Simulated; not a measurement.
Here is the system:

End structure of the (001) surface of rutile RuO2 in its 1x1 cell (cut with top plane 2 O + Ru, bottom plane 2 O + Ru), outermost plane spacing 1.56 Å in the ideal cut:

```xyz
24
Lattice="4.5234 0.0000 0.0000 0.0000 4.5234 0.0000 0.0000 0.0000 27.0000" Properties=species:S:1:pos:R:3 pbc="T T T"
O      0.9625     3.5609     8.1177
O      3.5609     0.9625     8.1177
Ru     2.2617     2.2617     8.1960
O      1.3764     1.3764     9.6409
O      3.1470     3.1470     9.6409
Ru     0.0000     0.0000     9.4724
O      0.8728     3.6506    11.1438
O      3.6506     0.8728    11.1438
Ru     2.2617     2.2617    11.2053
O      1.3844     1.3844    12.7356
O      3.1390     3.1390    12.7356
Ru     0.0000     0.0000    12.6892
O      0.8773     3.6461    14.2644
O      3.6461     0.8773    14.2644
Ru     2.2617     2.2617    14.3108
O      1.3889     1.3889    15.8562
O      3.1345     3.1345    15.8562
Ru     0.0000     0.0000    15.7947
O      0.8853     3.6381    17.3591
O      3.6381     0.8853    17.3591
Ru     2.2617     2.2617    17.5276
O      1.2992     1.2992    18.8823
O      3.2241     3.2241    18.8823
Ru     0.0000     0.0000    18.8040
```

Slab: 24 atoms, O16Ru8, 10.9 Å thick at the start; k 8x8x1, smearing 0.1 eV, dipole-corrected; all atoms relaxed; symmetry of the start imposed; no spin, no spin-orbit, no U.

**Question.** What surface energy (mean of both faces) does PBE give?

**Answer.** 1.62 J/m²

**Question.** What work function of the top face does PBE give?

**Answer.** 4.45 eV
